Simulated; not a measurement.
Band offset of Si/GaP (110) on Si by the potential line-up, from a (110) superlattice of 7 layers of Si and 7 of GaP (both in the zinc blende type), in-plane lattice that of Si strained by +2 %; the cell holds Si14Ga7P7. Offsets are the edge of GaP less that of Si.

Levels used, each named beside its values: PBE (plane waves to 420 eV, PAW); r2SCAN (plane waves to 500 eV, PAW); HSE06 (plane waves to 420 eV, PAW); HSE06 with spin-orbit coupling (plane waves to 420 eV, PAW). Geometries and values that name no level are of the first. Values not marked SOC have no spin–orbit coupling; PBE gaps are too small against experiment. Its k-point mesh 6×4×1, Fermi–Dirac width 0.01 eV. HSE06 ran on meshes of its own (4×3×1, 5×4×5, 4×3×5, 4×3×4); its edges and gaps are taken over the mesh and over extra points off it, mostly where PBE has its edges.

```tsv
quantity (eV)	Si	GaP
valence edge over the bulk's mean potential (HSE06)	4.207	2.837
conduction edge over the same (HSE06)	5.232	5.074
```

In the superlattice the mean electrostatic potential energy in GaP lies +0.910 eV against that in Si (PBE).

### Question
Work out the offsets and the type of alignment.

### Answer
Valence: 2.837 − (4.207) + (+0.910) = -0.46 eV. Conduction: 5.074 − (5.232) + (+0.910) = +0.75 eV. The junction is type I (straddling).
